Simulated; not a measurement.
Take Ta in the bcc (W type) structure (space group Im-3m, No. 229; a = 3.2823 Å; relaxed with 0.1 eV smearing) as the base. Axes: x, y, z lie along the cube axes.

The values are results of Kohn–Sham DFT with the PBEsol functional, run with PAW and 420 eV plane waves, no spin-orbit coupling, not measurements.

Base values:

```
Item                            Result
-----------------------------  -------
Shortest interatomic distance  2.843 Å
```

Modification: the cell is stretched by 3.00 % along z with no lateral relaxation; the atoms relax in the strained cell.

Q: Predict the new energy relative to the base.

A: The energy goes up by 13 meV/atom.

Q: Estimate the effect on the shortest interatomic distance.

A: The shortest interatomic distance increases by 0.0287 Å (2.843 Å → 2.871 Å).

Q: What happens to the stress?

A: The stress (xx, yy, zz, yz, xz, xy; compression positive) amounts to (-4.7, -4.7, -7.8, 0.0, 0.0, 0.0) GPa.

No phonon test of stability was made. The final runs are not spin-polarised.
